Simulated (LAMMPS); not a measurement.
Size series of Si (diamond structure), shape film, axis or normal [111]: energies at 0 K of the shapes as cut and relaxed, without annealing.

Computed with classical MD, pair style tersoff/mod/c, file Si.tersoff.modc (LAMMPS).

| atoms | energy above bulk |
|---|---|
| 384 | 0.296 eV/atom |
| 768 | 0.148 eV/atom |
| 1152 | 0.099 eV/atom |
